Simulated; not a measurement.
Consider a periodic stack without vacuum, rock-salt TaN (1 1 1) on 4H silicon carbide (0 0 1) (film strained to the substrate, faces as cut): substrate slab Si8C8, film N4Ta4, surface cells [[0, 1], [-1, 0]] and [[1, 0], [0, 1]], film strained by -0.9 and -0.9 %, faces Si/C and N/Ta as cut (like faces can put a slab off its formula). Its start:

```xyz
24
Lattice="3.0941 0.0000 0.0147 1.5470 2.6796 -0.0373 -0.4915 -0.7688 31.6866" Properties=species:S:1:pos:R:3 pbc="T T T"
Si    -0.0456    -0.3222     3.4570
Si     0.0223    -0.2051     8.5226
Si     1.5342     0.6440     5.9832
Si     2.9361     1.3247     0.9691
C     -0.0158    -0.2626     5.3465
C      0.0296    -0.1992    10.4170
C      1.5689     0.6783     7.8801
C      3.0479     1.4518     2.8408
Si     0.0029    -0.1957    13.5866
Si    -0.0920    -0.1536    18.5951
Si     1.5046     0.7029    16.1011
Si     3.1205     1.5947    11.0424
C     -0.0353    -0.1985    15.4842
C     -0.2713    -0.0788    20.4767
C      1.4601     0.7309    18.0138
C      3.1014     1.5847    12.9392
N      2.3943     0.0118    21.6446
N      0.8982     1.0385    24.1691
N      2.3773     2.0403    26.7927
N      2.3847     0.4012    29.4533
Ta     2.4851     1.8900    23.0038
Ta     2.3449     0.1767    25.5557
Ta     0.8029     1.2344    28.1538
Ta     2.4015     2.2535    30.7735
```

The start was prepared with a machine-learned potential, and the result is one local minimum, with the in-plane cell held and forces under 0.04 eV/Å; the film can end far from its bulk form.

The numbers are results of PBE (plane waves to 420 eV, PAW), not measurements. No spin–orbit coupling; the runs are not spin-polarised; PBE gaps are too small against experiment. Its k-point mesh 12×12×1, Fermi–Dirac width 0.05 eV.

Question: Predict the relaxed interface.

Answer: The interface area is 8.3 Å², the period is 31.88 Å and the gaps between the outermost planes at the two interfaces comes out as 1.25 and 1.91 Å. The Si–Ta contacts across the interfaces within 1.22 times the sum of covalent radii comes out as 3, mean 2.61 Å and the C–N contacts across the interfaces within 1.22 times the sum of covalent radii is 1, mean 1.25 Å. The estimate of the barrier is withheld, since the two interfaces are unlike and the slope of the mean potential energy in the substrate comes out as +3.8 MV/cm × e.
